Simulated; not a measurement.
Consider a 16-atom cell of (Al,Mg,Si)N started in the wurtzite structure, site fractions Al 0.750, Mg 0.125, Si 0.125, short-range order -0.18 in the first shell of the mixed sites (0 is random, a negative value favours unlike neighbours), space group Cm at the end. Its start:

```
CELL_PARAMETERS angstrom
     -3.13685    -0.00183    -5.02823
      3.13685    -0.00183    -5.02823
      3.13685    -5.43595    -0.00197
ATOMIC_POSITIONS crystal
  Al 0.92290 0.58541 0.33462
  Al 0.42004 0.08828 0.33462
  Mg 0.91827 0.58275 0.83552
  Al 0.41724 0.08812 0.82912
  Al 0.82625 0.16452 0.16173
  Si 0.33554 0.66619 0.16935
  Al 0.82364 0.16709 0.66912
  Al 0.33621 0.65451 0.66912
  N  0.71147 0.40871 0.32293
  N  0.23164 0.88855 0.32293
  N  0.71661 0.38022 0.83639
  N  0.23068 0.88018 0.85050
  N  0.16944 0.48449 0.18494
  N  0.64219 0.97472 0.16747
  N  0.15149 0.47058 0.65582
  N  0.62640 0.99567 0.65582
```

Levels used, each named beside its values: PBE (plane waves to 420 eV, PAW); HSE06 (plane waves to 420 eV, PAW). Geometries and values that name no level are of the first. Scalar-relativistic, without spin–orbit coupling; PBE gaps are too small against experiment. Its k-point mesh 5×5×4, Fermi–Dirac width 0.01 eV. HSE06 ran on meshes of its own (3×3×3); its edges and gaps are taken over the mesh and over extra points off it, mostly where PBE has its edges.

Problem. Predict the alloy's volume, bond lengths and gap.

Solution. 
* **volume per atom**: 10.72 Å³
* **Al–N bonds**: 1.911 Å on average, from 1.838 to 1.994 (24)
* **Mg–N bonds**: 2.015 Å on average, from 1.992 to 2.048 (4)
* **N–Si bonds**: 1.808 Å on average, from 1.755 to 1.830 (4)
* **PBE gap over the mesh and a search of the zone**: 3.21 eV
* **HSE06 gap (3×3×3 mesh)**: 4.57 eV
